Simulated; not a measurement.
## Unnamed-code run on LuB2Ru3 (P6/mmm, 6 atoms in the cell): self-consistent single point

Method: LDA (PW92), PAW files made with PBE (plane waves; the unnamed code).

The input file:

Unnamed-code input:
```yaml
# LuB2Ru3
crystal:
  lattice:
    - [5.438790, 0.000000, 0.000000]
    - [-2.719395, 4.710130, 0.000000]
    - [0.000000, 0.000000, 3.010590]
  atoms:
    - { symbol: Lu, position: [0.000000, 0.000000, 0.000000] }
    - { symbol: B, position: [0.666667, 0.333333, 0.000000] }
    - { symbol: B, position: [0.333333, 0.666667, 0.000000] }
    - { symbol: Ru, position: [0.500000, 0.000000, 0.500000] }
    - { symbol: Ru, position: [0.500000, 0.500000, 0.500000] }
    - { symbol: Ru, position: [0.000000, 0.500000, 0.500000] }
kpoints:
  mp_grid:
    grid: [6, 6, 9]
hamiltonian:
  xc: lda
  pseudopotentials:
    paw: { folder: ./paw }
    kind: paw
scf:
  occupations:
    method: gaussian
    width: 0.272 eV
output:
  forces: true
  eigenvalues: true
  stress: true
```

Log, with long lists cut:

```
WARN the atoms were moved onto the symmetric positions of the space group found under crystal.symmetry.tolerance 1.0e-5 (fractional …
WARN basis.ecutwfc = 420 eV, the default
WARN dft: RAYON_NUM_THREADS=1 ignored (pool sized by the plan → 1); use --threads N
Pseudopotentials: kind: paw
Pseudopotential: Lu, paw, valence charge 25
Pseudopotential: B, paw, valence charge 3
Pseudopotential: Ru, paw, valence charge 16
Crystal: 6 atoms, lattice volume = 77.124 Å³
Basis set: ecut = 420 eV, 1517 PW (Γ)
Bands: 48, of which v1, the nominal top of the filled ones, is band 40 counted from 1 (39 counted from 0)
Symmetry: 24 space group operations
Space group: P6/mmm (ITA 191), of the structure as read, at distance tolerance 4.3e-5 Å
k-points: 35 of 324
PAW frozen core: Lu, regenerated for the run's functional, and the local potential with it
PAW frozen core: B, regenerated for the run's functional, and the local potential with it
PAW frozen core: Ru, regenerated for the run's functional, and the local potential with it
Initial density: superposition of atomic densities (chi_scale 0.1, normalization cell, long waves kept (reshape's long-wave potential 0.00 eV rms))
Initial wavefunctions: pseudopotential atomic-orbital guess
Eigensolver: davidson
Functional: x = slater, c = lda
SCF iter   1: F=—  HF=-32088.272268 eV  |F-HF|=—  |Δ(HF+E_count)|=         —  Δρ=2.81e-1  dr2=1.28e2  ethr=3.10e-3  ⟨swp⟩=5.5  Hψ=6702  notcnv=0
all-band conjugate gradients solve this SCF's bands
preconditioner: auto → Kerker (q_TF=auto, 2.739 Å⁻¹)
SCF iter   2: F=—  HF=-32074.715347 eV  |F-HF|=—  |Δ(HF+E_count)|=    1.36e1  Δρ=1.28e-1  dr2=3.02e1  ethr=3.10e-3  ⟨swp⟩=4.4  Hψ=4782  notcnv=0  defer=53
SCF iter   3: F=—  HF=-32072.043508 eV  |F-HF|=—  |Δ(HF+E_count)|=    2.67e0  Δρ=4.00e-2  dr2=1.66e0  ethr=3.10e-3  ⟨swp⟩=3.8  Hψ=4463  notcnv=0  defer=68
SCF iter   4: F=—  HF=-32070.931690 eV  |F-HF|=—  |Δ(HF+E_count)|=    1.11e0  Δρ=2.47e-2  dr2=5.29e-1  ethr=2.10e-3  ⟨swp⟩=4.5  Hψ=4840  notcnv=0  defer=77
SCF iter   5: F=—  HF=-32070.828585 eV  |F-HF|=—  |Δ(HF+E_count)|=   1.03e-1  Δρ=1.36e-2  dr2=2.07e-1  ethr=6.69e-4  ⟨swp⟩=2.4  Hψ=3521  notcnv=0  defer=76
SCF iter   6: F=—  HF=-32070.803326 eV  |F-HF|=—  |Δ(HF+E_count)|=   2.53e-2  Δρ=2.84e-3  dr2=1.12e-2  ethr=2.62e-4  ⟨swp⟩=2.2  Hψ=3308  notcnv=0  defer=76
SCF iter   7: F=—  HF=-32070.798262 eV  |F-HF|=—  |Δ(HF+E_count)|=   5.06e-3  Δρ=6.11e-4  dr2=2.10e-4  ethr=1.42e-5  ⟨swp⟩=3.0  Hψ=3230  notcnv=0  defer=76
SCF iter   8: F=—  HF=-32070.798305 eV  |F-HF|=—  |Δ(HF+E_count)|=   4.26e-5  Δρ=2.62e-4  dr2=6.83e-5  ethr=2.66e-7  ⟨swp⟩=3.0  Hψ=4400  notcnv=0  defer=76
SCF iter   9: F=—  HF=-32070.798311 eV  |F-HF|=—  |Δ(HF+E_count)|=   6.13e-6  Δρ=1.40e-4  dr2=3.02e-5  ethr=8.64e-8  ⟨swp⟩=2.2  Hψ=2529  notcnv=0  defer=76
SCF iter  10: F=—  HF=-32070.798302 eV  |F-HF|=—  |Δ(HF+E_count)|=   8.76e-6  Δρ=2.82e-5  dr2=7.06e-7  ethr=3.82e-8  ⟨swp⟩=2.0  Hψ=2867  notcnv=0  defer=76
SCF iter  11: F=-32070.798302 eV  HF=-32070.798302 eV  |F-HF|=9.34e-8  |Δ(HF+E_count)|=   1.81e-7  Δρ=8.75e-6  dr2=5.36e-8  ethr=1.27e-10  ⟨swp⟩=16.3  Hψ=13225  notcnv=0
SCF 1 converged in 11 iterations: F = -32070.798302 eV  dr2 = 5.36e-8
SCF converged after 11 iterations
Free energy (F): -32070.798302 eV
Harris-Foulkes:  -32070.798302 eV  (|F-HF|=9.34e-8)
Internal energy: -32070.656793 eV  (E = F + TS)
E sigma→0 (E₀):  -32070.727547 eV
Entropy (-TS):   -0.141509 eV (-23.585 meV/atom)
Fermi energy:    18.766066 eV
--- Per-component energies (eV) ---
  E_band       = -153.712270
  E_kinetic    = 1901.742157
  E_local      = -10698.844501  (includes V_loc(G=0)·N_el)
  E_nonlocal   = 1965.472830
  E_hartree    = 4129.518554
  E_xc         = -780.995109
  E_vxc        = -976.201759  (∫ρ·V_xc dr)
  E_paw        = -17472.813096  (= ΣΔE_a)
  E_vpaw       = -604.897971  (= ΣTr[D̂ρ^β])
  E_aug_tail   = 0.001599  (compensation charges beyond the density's cutoff)
  E_ewald      = -11118.864219
  E_core_change = 4.124992  (= ΣΔE_core)
  E_smearing   = -0.141509  (= −TS)
  E_closure    = 0.000000  (closes the sum)
  Σ components = -32070.798302   (vs F -32070.798302, Δ=0.00e0)
--- Forces (eV/Å), atoms counted from 1 ---
  atom   1  Lu    -0.00000000     0.00000000     0.00000000
   [... zero for the other atoms too ...]
  max |Σ_I F_I| component: 9.25e-18 eV/Å
--- Stress (GPa, compression-positive) ---
       -7.846648       0.000000       0.000000
       -0.000000      -7.846648       0.000000
        0.000000       0.000000      -9.959138
  P = ⅓ Tr σ = -8.5508 GPa (-85.508 kbar)
  The stress holds the Pulay correction. Without it, at fixed plane waves, as pw.x and ABINIT print it: P = -8.7688 GPa
--- Band table (eV; the first three rows and the last of 35) ---
  k-point 0: bands = ["-53.5096", "-53.4292", "-53.4292", "-36.8008", "-24.1730", "-23.6618", "-23.6618", "-23.5434", "-23.4564", "-23.4564", "-23.2798", "-23.2798", "-23.1383", "-7.4430", "-7.4430", "-7.1639", "8.4416", "12.8229", "12.8229", [...]
  k-point 1: bands = ["-53.5078", "-53.4275", "-53.4275", "-36.7939", "-24.1699", "-23.6589", "-23.6589", "-23.5679", "-23.4792", "-23.4792", "-23.2777", "-23.2777", "-23.1365", "-7.4314", "-7.4314", "-7.2814", "8.6631", "12.2431", "13.0830", [...]
  k-point 2: bands = ["-53.5034", "-53.4232", "-53.4232", "-36.7764", "-24.1622", "-23.6515", "-23.6515", "-23.6296", "-23.5365", "-23.5365", "-23.2725", "-23.2725", "-23.1321", "-7.5690", "-7.4018", "-7.4018", "9.2830", "11.2527", "13.4752", [...]
  k-point 34: bands = ["-53.4552", "-53.4552", "-53.4151", "-36.7433", "-23.8563", "-23.8563", "-23.6944", "-23.6944", "-23.6431", "-23.5332", "-23.3717", "-23.2361", "-23.2361", "-8.0660", "-7.3401", "-7.3401", "11.0656", "11.0656", "13.3924", [...]
```

The run converged in 11 iterations.

The starting cell comes from a database of computed structures (which also holds hypothetical and non-ambient phases and stackings), without a prior relaxation at this level. Spin-orbit coupling is off. Spin polarisation is off. With a pressure of about -9 GPa the cell is away from its equilibrium volume at this level. The unnamed code's pressure includes its estimate of the finite-basis (Pulay) stress.
